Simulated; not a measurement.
**A computed series for BaTiO3: response to strain**

Take BaTiO₃ in the cubic perovskite structure (space group Pm-3m, No. 221; a = 4.0192 Å) as the base. Axes: x, y, z lie along the cube axes.

Strains are applied to the cell and any free atomic positions relax; under biaxial strain the out-of-plane vector relaxes too.

Calculations: PBE (plane waves to 420 eV, PAW, without spin-orbit coupling).

```csv
"biaxial strain, plane normal [111], relaxed out of plane (%)",out-of-plane strain (%)
0,0.00
0.5,-0.26
1,?
1.5,-0.74
2,-0.98
2.5,-1.21
```

Task: Fit ε⊥ = −νε + γε² (strains in %) to the rows shown and predict the withheld row.

Result: Least squares on the printed values gives ν = 0.51 (the biaxial Poisson response) and γ = 0.012 (largest residual 0.01 %); this predicts -0.50 %, and the run gives -0.50 %, in agreement.

Stability against distortions was not tested. All final runs are without spin polarisation. Many cubic perovskites are stable only at high temperature; tilts and polar distortions were not tested. This is not the structure that BaTiO3 has at room temperature and ambient pressure.

The program is a quantum-chemistry and plane-wave code.
